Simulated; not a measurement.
Start of a relaxation of rock-salt NbN (0 0 1) on rock-salt PbS (0 0 1) (film strained to the substrate, started from cuts of the bulks and a machine-learned relaxation; slabs Pb6S6 and N12Nb12, which can lie off the formulas), prepared with a machine-learned potential:

```
CELL_PARAMETERS angstrom
      4.24864     0.00000     0.00732
      0.00000     4.24864     0.01646
      0.40541     2.24346    33.22522
ATOMIC_POSITIONS crystal
  Pb 0.01563 0.93295 0.14499
  Pb 0.59024 0.49030 0.05855
  Pb 0.97862 0.83815 0.32181
  Pb 0.48732 0.38333 0.23492
  Pb 0.01596 0.71375 0.49704
  Pb 0.48668 0.28805 0.41135
  S  0.50858 0.43409 0.14307
  S  0.12269 0.01345 0.04284
  S  0.47790 0.33516 0.32765
  S  0.98718 0.88421 0.23313
  S  0.52633 0.10325 0.52914
  S  0.97927 0.78768 0.41725
  N  0.75679 0.26524 0.66531
  N  0.26144 0.77002 0.66629
  N  0.25967 0.30551 0.60966
  N  0.77238 0.79448 0.60886
  N  0.75900 0.17951 0.80866
  N  0.25454 0.67830 0.80965
  N  0.26632 0.21065 0.75049
  N  0.76044 0.71264 0.74851
  N  0.72090 0.09862 0.95211
  N  0.22167 0.59777 0.95321
  N  0.22238 0.13120 0.89339
  N  0.73294 0.63299 0.89075
  Nb 0.25486 0.26372 0.67704
  Nb 0.75977 0.76077 0.67503
  Nb 0.76266 0.30318 0.59557
  Nb 0.27480 0.81434 0.59586
  Nb 0.25885 0.17249 0.82106
  Nb 0.75323 0.67365 0.81899
  Nb 0.76900 0.21854 0.73793
  Nb 0.26174 0.71619 0.73882
  Nb 0.22268 0.09206 0.96445
  Nb 0.72102 0.59587 0.95717
  Nb 0.72347 0.13751 0.88274
  Nb 0.23406 0.63669 0.88409
```

Computed with PBE (plane waves to 420 eV, PAW). Scalar-relativistic, without spin–orbit coupling; the runs are not spin-polarised. Its k-point mesh 7×7×1, Fermi–Dirac width 0.05 eV.

Held fixed: cell quantities a, b, gamma; free forces relaxed under 0.04 eV/Å.

Q: What does it relax into, and how much energy is released?

A: The energy falls by 1.652 eV, and the end has space group P1.

```
CELL_PARAMETERS angstrom
      4.24599    -0.00063     0.15039
     -0.00009     4.24862     0.02124
      1.52311     2.27950    33.55773
ATOMIC_POSITIONS crystal
  Pb 0.01030 0.09216 0.14304
  Pb 0.52998 0.39780 0.04322
  Pb 0.88972 0.00099 0.32544
  Pb 0.45653 0.55586 0.22848
  Pb 0.14167 0.60017 0.51749
  Pb 0.33568 0.45455 0.41006
  S  0.51231 0.62357 0.14471
  S  0.05032 0.93570 0.03609
  S  0.38679 0.50620 0.32671
  S  0.96074 0.07430 0.22540
  S  0.66953 0.04893 0.53653
  S  0.83714 0.95423 0.40822
  N  0.83516 0.21635 0.67118
  N  0.33741 0.71876 0.67097
  N  0.36976 0.25543 0.61253
  N  0.87736 0.74715 0.61300
  N  0.74663 0.13879 0.80980
  N  0.24797 0.63747 0.80831
  N  0.28547 0.17159 0.75074
  N  0.78528 0.67334 0.75004
  N  0.66210 0.05368 0.94773
  N  0.15069 0.56635 0.95130
  N  0.19279 0.09054 0.89106
  N  0.69533 0.58867 0.88527
  Nb 0.32996 0.21410 0.67937
  Nb 0.83217 0.71179 0.67941
  Nb 0.88024 0.25645 0.59991
  Nb 0.38435 0.76036 0.60000
  Nb 0.23970 0.13056 0.82045
  Nb 0.74043 0.63278 0.81972
  Nb 0.79201 0.17905 0.74046
  Nb 0.29150 0.67761 0.74040
  Nb 0.15807 0.06168 0.96548
  Nb 0.65094 0.55350 0.95048
  Nb 0.70079 0.09076 0.87976
  Nb 0.19424 0.59510 0.88462
```
